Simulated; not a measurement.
A computed series for InAgTe2: response to strain

Take InAgTe$_{2}$ in the chalcopyrite structure (space group I-42d, No. 122; a = 6.569 Å, c = 12.999 Å, relaxed at the level below) as the base.

Strains are applied to the cell and any free atomic positions relax.

All numbers come from PBE, PAW, 420 eV (no SOC).

Candidates:
(a) isotropic strain −2.25 %
(b) isotropic strain −0.75 %
(c) isotropic strain −3.00 %

Notes on the quantities. energy relative to the base: free energy F.

Question: Roughly how many meV per atom does each compression cost relative to the base? List them from the lowest energy up.

Answer: (b) isotropic strain −0.75 % (+2.1 meV/atom), (a) isotropic strain −2.25 % (+20 meV/atom), (c) isotropic strain −3.00 % (+37 meV/atom)

No phonon test of stability was made.
